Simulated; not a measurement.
**Si, element substitutions**

The parent structure is Si (space group Ia-3, No. 206).

```cif
data_Si8
_chemical_formula_sum 'Si8'
_space_group_name_H-M_alt 'P 1'
_space_group_IT_number 1
_cell_length_a 5.71698
_cell_length_b 5.71698
_cell_length_c 5.71698
_cell_angle_alpha 109.471
_cell_angle_beta 109.471
_cell_angle_gamma 109.471
loop_
_space_group_symop_operation_xyz
  'x, y, z'
loop_
_atom_site_label
_atom_site_type_symbol
_atom_site_fract_x
_atom_site_fract_y
_atom_site_fract_z
_atom_site_occupancy
Si1 Si 0.20461 0.20461 0.20461 1
Si2 Si 0.50000 0.00000 0.29539 1
Si3 Si 0.29539 0.50000 0.00000 1
Si4 Si 0.00000 0.29539 0.50000 1
Si5 Si 0.79539 0.79539 0.79539 1
Si6 Si 0.50000 0.00000 0.70461 1
Si7 Si 0.70461 0.50000 0.00000 1
Si8 Si 0.00000 0.70461 0.50000 1
```

Each row replaces one element on all its sites; cell and atoms are relaxed.

Level of theory: PBEsol, no spin-orbit coupling, earlier PAW set.

| variant | shortest interatomic distance | space group |
|---|---|---|
| base | 2.339 Å | Ia-3 (No. 206) |
| Si → V | 2.184 Å | Ia-3d (No. 230) |
| Si → P | 2.302 Å | Ia-3 (No. 206) |
| Si → Ru | 2.284 Å | Ia-3 (No. 206) |

No phonon test of stability was made. As relaxed here, V, P and Ru are hypothetical phases, not in the database extracts checked. Starting moments died away, wholly or in part, for Si → V; another magnetic solution may exist. The final runs are not spin-polarised. This is not the structure that Si has at room temperature and ambient pressure.
